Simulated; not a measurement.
```xyz
16
Lattice="1.5947 -4.7973 -4.7915 4.7972 1.5978 4.7972 -4.7915 -4.7973 1.5947" Properties=species:S:1:pos:R:3 pbc="T T T"
W     -1.5979    -7.9958    -1.5979
Nb    -0.0078    -6.4056    -3.2009
W     -3.1953    -6.3935    -0.0022
W     -1.6066    -4.7904    -1.5886
W     -0.0089    -6.4039     0.0091
Nb     1.6035    -4.7887    -1.5896
W     -1.5952    -4.8008     1.5979
W      0.0005    -3.1985     0.0005
W      1.5929    -4.7982     1.6068
W      3.1962    -3.1846     0.0030
W      0.0098     0.0069    -0.0081
W      0.0105    -3.2052     3.2036
W      1.6075    -1.6067     1.5896
W      4.7877    -1.5940     1.5946
W      1.6020    -1.6146     4.7951
W      3.2052    -0.0010     3.1913
```

The mixing enthalpy is taken against the end members in the body-centred cubic type (the stable form of both Nb and W), relaxed in the same cell and mesh.

Level of theory: PBE (plane waves to 420 eV, PAW). Spin–orbit coupling is left out; the runs are not spin-polarised. Its k-point mesh 5×6×5, Fermi–Dirac width 0.05 eV.

Q: Give the composition and order of this alloy cell, and its volume, bond lengths and mixing enthalpy.

A: A 16-atom cell of (Nb,W) started in the body-centred cubic structure, site fractions Nb 0.125, W 0.875, short-range order 0.00 in the first shell of the mixed sites (0 is random, a negative value favours unlike neighbours), space group C2/m at the end, a quasi-random arrangement (SQS) that stands for the disordered alloy. The bonds count both the first and the second neighbour shell of the body-centred cubic structure; the only Nb–Nb pair is a first-shell one, so its length can't be set against the other averages.
| Item | Result |
|---|---|
| volume per atom | 16.33 Å³ |
| W–W bonds | 2.948 Å on average, from 2.744 to 3.227 (85) |
| Nb–W bonds | 2.972 Å on average, from 2.762 to 3.214 (26) |
| Nb–Nb bonds | 2.794 Å on average, from 2.794 to 2.794 (1) |
| mixing enthalpy per site of the mixed sublattice | -33 meV |
| departure of the mean lattice parameter from Vegard's line | under 0.15 %, inside the noise of the relaxations |
